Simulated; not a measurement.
The starting structures come from a database of crystals and need not be the phases stable at ambient conditions.

Crystal: GaS (R-3m, not sure to be the ambient phase, 4 atoms a cell, 21.6 Å³ an atom); planes in its conventional cell.

Method: PBEsol (plane waves, PAW).

No gap correction and no spin-orbit coupling; mid-gap values are interpolated between computed energies.

| plane | area of the cell (Å²) | mid-gap κ (1/Å) | largest κ in the gap (1/Å) |
|---|---|---|---|
| (101) | 27.9 | 0.15 | 0.17 |
| (001) | 11.2 | ? | ? |

Problem. The slowest decay depends on the direction. Supply the withheld values.

Solution. 
- (001), mid-gap κ (1/Å): 0.12
- (001), largest κ in the gap (1/Å): 0.12
